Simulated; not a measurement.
**F on the (100) surface of silicon (p(2x2) alternately buckled dimers; a constructed slab, bottom: monofluoride dimers), one in a cell of 60 Å², started at the site 'top Si #2'**

These are PBE (plane waves to 420 eV, PAW) values and carry that method's errors.

Model: 37-atom slab, 11.1 Å thick at the start with caps and adatoms under the adsorbate (thin: gaps and levels are the slab's own), 3x3x1 mesh, Fermi-Dirac 0.01 eV, dipole correction, 16 atoms held, the rest relaxed; symmetry of the start imposed; spin-polarised, ending with about 0.3 μB a cell, a value that depends on the mesh; orders that need a larger cell were not tried, no spin-orbit, no U, no dispersion correction. The slab shows no gap over 0.04 eV on its mesh. At the end it is bonded to Si. In PBE it is, or lies within 0.03 eV of, the lowest of the starts that converged.

The adsorption energy against ½ F2(g) is -4.36 eV. The change of the step from the bottom to the top vacuum level, against the clean slab is 0.30 eV, the energy released by relaxation is 0.66 eV and the height of the binding atom over the mean of the host atoms within 0.3 Å of the top one is 1.408 Å. The nearest host atoms of the binding atom comes out as Si at 1.63 Å, Si at 3.34 Å, Si at 3.34 Å and the largest move of a host atom comes out as 0.39 Å.

A negative adsorption energy means that the adsorbate is more stable on the surface than in its reference.
